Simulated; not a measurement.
**TiC: point defects**

Consider an 8-atom supercell of TiC in the rock salt structure (space group Fm-3m, No. 225; a = 4.329 Å) at its relaxed geometry.

One neutral defect a cell, atoms relaxed at fixed cell. In so small a cell, each host atom around a vacancy or substituent lies midway between periodic images of the defect, so symmetry holds it in place. Displacements near zero in those rows come from the cell and don't show that the neighbours of an isolated defect stay put.

All numbers come from r2SCAN (PAW; 500 eV plane waves; scalar-relativistic without spin-orbit coupling), earlier PAW set.

| change | largest displacement of a host atom from its site in the perfect cell | pressure |
|---|---|---|
| perfect supercell | – | 0.0 GPa |
| C interstitial (started 1.69 Å from the nearest host atom), symmetric start | 0.26 Å | 23.4 GPa |
| Cr on a Ti site | 0.00 Å | -7.4 GPa |
| Ti vacancy | 0.01 Å (left over from the shaken start) | ? |
| C vacancy | 0.00 Å | -3.7 GPa |
| H interstitial (started 1.69 Å from the nearest host atom) | 0.06 Å | 8.4 GPa |

Task: What belongs in the blank?

Result: 
- Ti vacancy, pressure: -5.5 GPa

Other magnetic orders, which the real material may have, were not ruled out. The cell is small, so the values are those of an ordered compound at a high defect concentration; dilute-limit values will differ. Defects with a symmetric start kept the site's symmetry and may sit on a saddle; the others started slightly shaken. Spin-polarised in the final run: Cr on a Ti site; the other runs are not.
